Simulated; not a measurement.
Start from TiO$_{2}$ (space group Pbcn, No. 60; a = 4.5794 Å, b = 5.5747 Å, c = 4.9229 Å; a cell from a computed database, its experimental status unchecked).

(Cell as relaxed with PBE.)

Levels (PAW, earlier PAW set): PBE (420 eV, scalar-relativistic without spin-orbit coupling); PBEsol (420 eV, spin-orbit coupling left out).

Each level relaxes its own structure.

| quantity | PBE | PBEsol |
|---|---|---|
| volume per atom | 10.47 Å³ | 10.14 Å³ |
| space group | Pbcn (No. 60) | Pbcn (No. 60) |

PBE's volume per atom lies 0.33 Å³ above PBEsol's (3.3 %); the two agree on the space group. Neither level is exact; PBEsol is the comparison here, not a measurement.

Whether these cells are dynamically stable was not tested. The final runs are not spin-polarised. This is not the structure that TiO2 has at room temperature and ambient pressure.
